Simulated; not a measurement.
Start of a relaxation of Mg-slab on WS2 (a run towards one local minimum of the spacing) (WS2 trigonal-prismatic (1H); facing atoms over hollows or bridges; layers strained to one cell):

```yaml
crystal:
  lattice:
    - [3.15936, 0.00000, 0.00000]
    - [-1.57968, 2.73608, 0.00000]
    - [0.00000, 0.00000, 31.72000]
  atoms:
    - { symbol: S, position: [0.66667, 0.33333, 0.28373] }
    - { symbol: W, position: [0.33333, 0.66667, 0.33323] }
    - { symbol: S, position: [0.66667, 0.33333, 0.38272] }
    - { symbol: Mg, position: [0.33333, 0.66667, 0.47415] }
    - { symbol: Mg, position: [0.00000, 0.00000, 0.55485] }
    - { symbol: Mg, position: [0.33333, 0.66667, 0.63556] }
    - { symbol: Mg, position: [0.00000, 0.00000, 0.71627] }
```

These are PBE+D3(BJ) (plane waves to 420 eV, PAW) values and carry that method's errors. Spin–orbit coupling is left out. Its k-point mesh 15×15×1, Fermi–Dirac width 0.05 eV. A dipole correction is on.

Held fixed: the whole cell; x and y of atoms 6, 7 are held; free forces relaxed under 0.012 eV/Å.

Problem. What does it relax into, and how much energy is released?

Solution. The energy falls by 0.030 eV, and the end has space group P3m1, which the start had and the run cannot lower; the largest move of an atom within the cell is 0.444 Å (S3).

```yaml
crystal:
  lattice:
    - [3.15936, 0.00000, 0.00000]
    - [-1.57968, 2.73608, 0.00000]
    - [0.00000, 0.00000, 31.72000]
  atoms:
    - { symbol: S, position: [0.66667, 0.33333, 0.29567] }
    - { symbol: W, position: [0.33333, 0.66667, 0.34534] }
    - { symbol: S, position: [0.66667, 0.33333, 0.39672] }
    - { symbol: Mg, position: [0.33333, 0.66667, 0.46728] }
    - { symbol: Mg, position: [0.00000, 0.00000, 0.54522] }
    - { symbol: Mg, position: [0.33333, 0.66667, 0.62449] }
    - { symbol: Mg, position: [0.00000, 0.00000, 0.70579] }
```
